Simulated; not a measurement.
An unnamed-code run: Mg2Sn with a change (uniaxial strain ε_zz = −2.00 %); PBE (unnamed code; PAW; 420 eV plane waves; no SOC).

Input:

Unnamed-code input:
```yaml
crystal:
  lattice:
    - [0, 3.4087918507, 3.3406160137]
    - [3.4087918507, 0, 3.3406160137]
    - [3.4087918507, 3.4087918507, 0]
  atoms:
    - { symbol: Mg, position: [0.25, 0.25, 0.25] }
    - { symbol: Mg, position: [0.75, 0.75, 0.75] }
    - { symbol: Sn, position: [0, 0, 0] }
basis: { ecutwfc: 420, ecutrho_ratio: 4, xc_grid: 2, fft_grid_basis: typed }
kpoints: { mp_grid: { grid: [15, 15, 15] } }
hamiltonian:
  xc: pbe
  dispersion: none
  pseudopotentials: { kind: paw }
scf: { occupations: { method: fermi_dirac, width: 0.1 }, convergence: { dr2_threshold: 0.0000000003 } }
relax: { f_tol: 0.005, max_steps: 50 }
output: { forces: true, stress: true }
checkpoint: { write: state.ck, write_every: 1000 }
```

Output:

```
Relaxation: its limit of steps is 50 (relax.max_steps)
WARN dft: RAYON_NUM_THREADS=1 ignored (pool sized by the plan → 1); use --threads N
Pseudopotentials: kind: paw
Pseudopotential: Mg, paw, valence charge 10
Pseudopotential: Sn, paw, valence charge 14
Functional definition: PBE
Crystal: 3 atoms, lattice volume = 77.635 Å³
Basis set: ecut = 420 eV, 1463 PW (Γ), exchange–correlation on 64×64×72 points (8 copies of the dense FFT grid, shifted against one another)
Bands: 21, of which v1, the nominal top of the filled ones, is band 17 counted from 1 (16 counted from 0)
Symmetry: 16 space group operations
Space group: I4/mmm (ITA 139), of the structure as read, at distance tolerance 4.3e-5 Å
k-points: 288 of 3375
Initial density: superposition of atomic densities (neutral atoms: chi_scale 0, normalization atom), corrected by the library's trained network
Initial wavefunctions: pseudopotential atomic-orbital guess
Eigensolver: davidson
Functional: x = pbe(κ = 0.804, μ = 0.2195149727645171), c = pbe(β = 0.06672455060314922)
SCF iter   1: F=—  HF=-9872.395931 eV  |F-HF|=—  |Δ(HF+E_count)|=         —  Δρ=3.38e-3  dr2=2.18e-2  ethr=1.77e-3  ⟨swp⟩=6.0  Hψ=30027  notcnv=0
all-band conjugate gradients solve this SCF's bands
preconditioner: auto → Kerker (q_TF=auto, 2.378 Å⁻¹)
SCF iter   2: F=—  HF=-9872.392839 eV  |F-HF|=—  |Δ(HF+E_count)|=   3.09e-3  Δρ=2.44e-3  dr2=1.19e-2  ethr=6.40e-5  ⟨swp⟩=1.1  Hψ=8381  notcnv=0
SCF iter   3: F=—  HF=-9872.390122 eV  |F-HF|=—  |Δ(HF+E_count)|=   2.72e-3  Δρ=6.36e-4  dr2=5.57e-4  ethr=3.51e-5  ⟨swp⟩=2.0  Hψ=7190  notcnv=0
SCF iter   4: F=—  HF=-9872.390166 eV  |F-HF|=—  |Δ(HF+E_count)|=   4.36e-5  Δρ=3.56e-4  dr2=2.12e-4  ethr=1.64e-6  ⟨swp⟩=2.0  Hψ=8010  notcnv=0
SCF iter   5: F=—  HF=-9872.390374 eV  |F-HF|=—  |Δ(HF+E_count)|=   2.08e-4  Δρ=1.57e-4  dr2=3.68e-5  ethr=6.22e-7  ⟨swp⟩=2.0  Hψ=7205  notcnv=0
SCF iter   6: F=—  HF=-9872.390411 eV  |F-HF|=—  |Δ(HF+E_count)|=   3.73e-5  Δρ=4.65e-5  dr2=1.70e-6  ethr=1.08e-7  ⟨swp⟩=3.0  Hψ=11039  notcnv=0
SCF iter   7: F=—  HF=-9872.390413 eV  |F-HF|=—  |Δ(HF+E_count)|=   1.65e-6  Δρ=1.89e-5  dr2=2.66e-7  ethr=5.01e-9  ⟨swp⟩=2.0  Hψ=11035  notcnv=0
SCF iter   8: F=—  HF=-9872.390413 eV  |F-HF|=—  |Δ(HF+E_count)|=   1.12e-7  Δρ=3.98e-6  dr2=1.44e-8  ethr=7.82e-10  ⟨swp⟩=2.0  Hψ=8732  notcnv=0
SCF iter   9: F=—  HF=-9872.390413 eV  |F-HF|=—  |Δ(HF+E_count)|=   5.22e-9  Δρ=6.90e-7  dr2=4.80e-10  ethr=4.23e-11  ⟨swp⟩=2.0  Hψ=8720  notcnv=0
SCF iter  10: F=-9872.390413 eV  HF=-9872.390413 eV  |F-HF|=1.46e-11  |Δ(HF+E_count)|=  4.18e-11  Δρ=7.53e-8  dr2=4.78e-12  ethr=1.00e-12  ⟨swp⟩=5.0  Hψ=20748  notcnv=0
SCF 1 converged in 10 iterations: F = -9872.390413 eV  dr2 = 4.78e-12
relax step   1: F+E_penalty+E_count = -9872.39041275 eV  Δ(F+E_penalty+E_count) = +0.000e0 eV  max|allowed force component| = 1.156e-17 eV/Å  Δτ_max = 0.0000 Å  (10 SCF iters, accepted)
the relaxation is at rest under the 16 symmetry operations that the run kept from its start: a minimum is not shown …
SCF converged after 10 iterations
Free energy (F): -9872.390413 eV
Harris-Foulkes:  -9872.390413 eV  (|F-HF|=1.46e-11)
Internal energy: -9872.379769 eV  (E = F + TS)
E sigma→0 (E₀):  -9872.385091 eV
Entropy (-TS):   -0.010644 eV (-3.548 meV/atom)
Fermi energy:    6.954491 eV
--- Per-component energies (eV) ---
  E_band       = -828.429315
  E_kinetic    = 338.928176
  E_local      = -4394.446585  (includes V_loc(G=0)·N_el)
  E_nonlocal   = 159.082663
  E_hartree    = 1827.039321
  E_xc         = -439.717304
  E_vxc        = -170.116087  (∫ρ·V_xc dr)
  E_paw        = -4723.677831  (= ΣΔE_a)
  E_vpaw       = -415.956111  (= ΣTr[D̂ρ^β])
  E_aug_tail   = -0.000006  (compensation charges beyond the density's cutoff)
  E_ewald      = -2639.588203
  E_smearing   = -0.010644  (= −TS)
  E_closure    = 0.000000  (closes the sum)
  Σ components = -9872.390413   (vs F -9872.390413, Δ=0.00e0)
  [band-id]    e_kinetic+e_local+e_nonlocal+2·e_hartree+e_vxc+e_vpaw+e_augmentation_tail = -828.429308   (vs E_band -828.429315, Δ=6.73e-6)
--- Forces (eV/Å), atoms counted from 1 ---
  atom   1  Mg     0.00000000     0.00000000     0.00000000
  atom   2  Mg     0.00000000     0.00000000     0.00000000
  atom   3  Sn     0.00000000     0.00000000    -0.00000000
  max |Σ_I F_I| component: 2.78e-17 eV/Å
--- Stress (GPa, compression-positive) ---
        0.556297       0.000000       0.000000
        0.000000       0.556297       0.000000
        0.000000       0.000000       1.452349
  P = ⅓ Tr σ = 0.8550 GPa (8.550 kbar)
  The stress holds the Pulay correction. Without it, at fixed plane waves, as pw.x and ABINIT print it: P = 0.8454 GPa
  The stress includes an estimate of the error left by incomplete SCF convergence (largest component -0.0000 GPa).
--- Band table ---
  band table: none
--- Relaxed structure (1 steps of the walk, 1 accepted, 0 SCFs on fresh bases) ---
  F+E_penalty+E_count = -9872.39041275 eV   max|allowed force component| = 1.156e-17 eV/Å
  atoms:
    - { symbol: Mg, position: [0.25, 0.25, 0.25] }
    - { symbol: Mg, position: [0.75, 0.75, 0.7500000000000002] }
    - { symbol: Sn, position: [0.0, 0.0, 0.0] }
```

Stability against distortions was not tested. The cell was made from Mg2Sn (space group Fm-3m, No. 225) by this change: uniaxial strain ε_zz = −2.00 %.
